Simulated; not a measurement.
Slab thickness and the (100) surface of rock-salt MgO: the same face, mesh and vacuum, all atoms relaxed in the 1x1 cell under the symmetry of the ideal cut; this lets the surface Mg and O rumple (O ends slightly further out) but leaves out any reconstruction with a larger cell.

Host crystal: rock-salt MgO, with a band gap (PBE, scalar-relativistic without spin-orbit coupling).

Calculation: PBE (plane waves to 420 eV, PAW).

| atoms | thickness (Å) | γ (J/m²) | work function, top face (eV) | rough cost |
|---|---|---|---|---|
| 6 | 4.3 | (withheld) | – | around 13 core-seconds (rough) |
| 8 | 6.4 | 0.88 | – | very roughly 18 core-seconds |
| 10 | 8.6 | 0.88 | – | about 25 core-seconds (a rough figure) |
| 12 | 10.7 | 0.88 | – | – |
| 14 | 12.8 | 0.88 | – | around 40 core-seconds (rough) |
| 16 | 14.9 | 0.88 | – | about 40 core-seconds (a rough figure) |
| 20 | 19.2 | 0.88 | – | around 70 core-seconds (rough) |

Problem. Fill in the withheld surface energy γ of the thinnest slab.

Solution. 
- 6, γ (J/m²): 0.89
